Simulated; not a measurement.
Adsorption energy and surface dipole of H on the 1x1 (111) surface of fcc Pd, one in a 2x2 cell, started at the site 'hollow Pd-Pd-Pd over Pd at depth 4.5 Å', worked from the runs' numbers; total energies count from the potentials' own zero.

These are PBE (plane waves to 420 eV, PAW) values and carry that method's errors.

Slab: 16 Pd atoms (17 atoms with the H), 6.8 Å thick at the start under the adsorbate (thin: gaps and levels are the slab's own); k 6x6x1, smearing 0.1 eV, dipole-corrected; 8 atoms held, the rest relaxed; symmetry of the start imposed; no spin, no spin-orbit, no U, no dispersion correction. At the end it is bonded to 3 Pd. In PBE it is, or lies within 0.03 eV of, the lowest of the starts that converged.

```json
[
 {"quantity": "slab with the adsorbate", "value": "-111577.586 eV"},
 {"quantity": "clean slab, same cell and mesh", "value": "-111561.089 eV"},
 {"quantity": "reference, ½ H2(g)", "value": "-15.872 eV"},
 {"quantity": "area of the cell", "value": "26.94 Å²"},
 {"quantity": "change of the step from the bottom to the top vacuum level", "value": "0.085 eV"}
]
```

Q: What is the adsorption energy against this reference?

A: E(slab + adsorbate) − E(slab) − E(reference) = -0.62 eV, so in this state the adsorbate is more stable than in the reference, at a coverage of 3.71 a nm².
